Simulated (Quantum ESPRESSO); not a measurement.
# Converging the plane-wave cutoff: HRh (Fm-3m, 2 atoms in the cell)

```
CELL_PARAMETERS angstrom
      0.00000     2.02254     2.02254
      2.02254     0.00000     2.02254
      2.02254     2.02254     0.00000
ATOMIC_POSITIONS crystal
  H  0.50000 0.50000 0.50000
  Rh 0.00000 0.00000 0.00000
```
Moments meant for the start (each program seeds them in its own way; μB, in the order of the atoms H Rh): 0.0 1.0.

Level of theory: LDA (PZ), PSlibrary PAW (LDA) pseudopotentials (plane waves; Quantum ESPRESSO 7.5).

Base settings: ecutwfc = 60 Ry; ecutrho = 420 Ry; occupations = smearing; smearing = gaussian; degauss = 0.0073499 Ry; nspin = 2; potentials = {H: H.pz-kjpaw_psl.1.0.0.UPF, Rh: Rh.pz-spn-kjpaw_psl.1.0.0.UPF}; K_POINTS = automatic 5 5 5 0 0 0; conv_thr = 1e-10 Ry; mixing_beta = 0.4.

Moved along: ecutrho.

The second cell is the first with its lattice scaled by 0.98.

The mesh stays at the base's, so the ladder's end is converged at best in this setting alone.

Only quantities that move along the ladder and can be compared are tabulated.

The count of work is k-points × plane waves × bands × iterations; it is no time. 

The starting cell comes from a database of computed structures (which also holds hypothetical and non-ambient phases and stackings), without a prior relaxation at this level. Its lattice was rescaled by up to half a per cent. With one magnetic atom in the cell only a parallel order is possible. In the base run, with a pressure of about -11 GPa the cell is away from its equilibrium volume at this level. Without a gap this mesh is coarse (it stands for a supercell whose shortest vector is 14 Å).

```tsv
ecutwfc	free energy less the last step's (meV/atom)	energy of the compressed cell less the first (meV/atom)	pressure (GPa)	net moment (μB/atom)	count of work / last
21 Ry	17075.23	-80.31	-998.09	0.425	0.059
24 Ry	8980.77	-186.25	-625.26	0.520	0.085
27 Ry	4532.23	144.79	-370.26	0.520	0.10
30 Ry	2228.41	49.70	-211.27	0.520	0.10
33 Ry	1116.37	-7.22	-120.79	0.520	0.11
36 Ry	558.56	6.96	-68.53	0.520	0.13
42 Ry	163.99	-8.50	-25.95	0.520	0.16
48 Ry	64.77	-6.46	-14.24	0.520	0.19
54 Ry	36.50	-6.21	-11.32	0.520	0.23
60 Ry	25.94	-6.77	-10.50	0.520	0.27
66 Ry	20.13	-6.81	-10.28	0.520	0.31
72 Ry	15.26	-6.63	-10.28	0.520	0.36
81 Ry	8.83	-6.72	-10.24	0.520	0.42
90 Ry	4.40	-6.84	-9.98	0.520	0.50
105 Ry	2.22	-6.82	-9.60	0.520	0.63
120 Ry	1.73	-6.81	-9.68	0.520	0.76
144 Ry	0.00	-6.81	-9.64	0.520	1.0
```

State of the free energy at the end of the ladder: still drifting one way, by 2.2 meV/atom over the last two steps, so the last step is no safe reference.

Coarsest ecutwfc that holds the net moment within 0.01 μB/atom of the last step, with all finer ones: 24 Ry, at 0.085 of the last step's count of work; the step before is off by 0.095 μB/atom.

Coarsest ecutwfc that holds the energy of the compressed cell less the first within 1 meV/atom of the last step, with all finer ones: 48 Ry, at 0.19 of the last step's count of work; the step before is off by 1.7 meV/atom.

At the lowest cutoff the pressure lies 988 GPa under the last step's, the usual sign of Pulay stress in an incomplete plane-wave basis.
